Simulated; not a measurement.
## HfS2: energy against strain

HfS2 (1T layered, P-3m1, 21.646 Å³/atom at rest, c along z) under a strain ε along a direction in the basal plane (axis x), the other axes held. PBE-D3(BJ) in a plane-wave DFT program (PAW, default set), 420 eV, 11×11×6 Γ-centred mesh, Fermi-Dirac smearing 0.05 eV; ions are relaxed within the symmetry of each cell.

Here s stands for strain and y for E less E0.

```
strain (%)  E less E0 (meV/atom)
----------  --------------------
-3.00                          ?
-1.50                       2.26
-1.00                       0.99
-0.50                       0.25
0.00                        0.00
0.50                        0.24
1.00                        0.96
1.50                        2.13
```

Question: Fit y against s with a parabola, and predict the withheld value at s = -3.00.

Answer: Least squares gives y = 0.000 - 0.0329·s + 0.9752·s². Residuals (row less fit): 0.016, -0.018, -0.010, 0.000, 0.013, 0.018, -0.015; standard error 0.019 (degrees of freedom: 4). Twice the quadratic coefficient over the volume, 2 × 0.9752 meV × 10⁴ × 0.1602 / 21.646 Å³, is the elastic constant C11 = 144 ± 1.2 GPa. At the withheld row, y = 0.000 - 0.0329 × (-3.0) + 0.9752 × (-3.0)² = 8.875 meV/atom. The calculation gives 9.30 meV/atom, 0.425 meV/atom above the prediction (4.6 % of the range of y in the table). The row lies outside the fitted rows, so this is an extrapolation. From the scatter of the fitted rows alone, a prediction at this place has a standard error of 0.071 meV/atom, so the miss is 6.0 times that.

One order more, fitted to all 13 runs of the series, follows each within 0.01, so the miss is the next term of a smooth law. Rows are the converged runs of the series near zero and its far end; series whose fitted rows scatter by over a few per cent of the range, as at a crossing or softening among them, aren't shown in this form. Most that stay on the fit to the last digits aren't either.
